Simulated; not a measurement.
```xyz
24
Lattice="4.3817 0.0000 0.0000 0.0000 6.1948 0.0000 0.0000 0.0000 27.9016" Properties=species:S:1:pos:R:3 pbc="T T T"
Cd     0.0000     0.0413     0.0987
Se     2.1908     1.5652     0.0582
Cd     2.1908     3.1264     2.2447
Se     0.0000     4.6673     2.2619
Cd     0.0000     0.0257     4.4514
Se     2.1908     1.5744     4.4376
Cd     2.1908     3.1178     6.6348
Se     0.0000     4.6662     6.6348
Cd     0.0000     0.0257     8.8182
Se     2.1908     1.5744     8.8321
Cd     2.1908     3.1264    11.0249
Se     0.0000     4.6673    11.0078
Cd     0.0000     0.0413    13.1710
Se     2.1908     1.5652    13.2114
Hg     2.1908     2.9523    15.5387
Te     0.0000     4.7149    15.5849
Hg     0.0000    -0.1385    18.0828
Te     2.1908     1.6201    18.0707
Hg     2.1908     2.9578    20.5856
Te     0.0000     4.7132    20.5856
Hg     0.0000    -0.1385    23.0885
Te     2.1908     1.6201    23.1006
Hg     2.1908     2.9523    25.6326
Te     0.0000     4.7149    25.5864
```

Computed with PBE (plane waves to 420 eV, PAW). No spin–orbit coupling; with elements this heavy it can move edges by tenths of an eV. Its k-point mesh 7×5×1, Fermi–Dirac width 0.01 eV.

### Question
This cell holds two materials in layers. Name them, and give its gap.

### Answer
A (110) superlattice of 7 layers of CdSe and 5 of HgTe (both in the zinc blende type), in-plane lattice that of CdSe; the cell holds Cd7Se7Hg5Te5 (CdSe held in this type, which need not be the stable form).
| Quantity | Result |
|---|---|
| PBE gap of the superlattice over the mesh and listed points off it | under 0.05 eV |
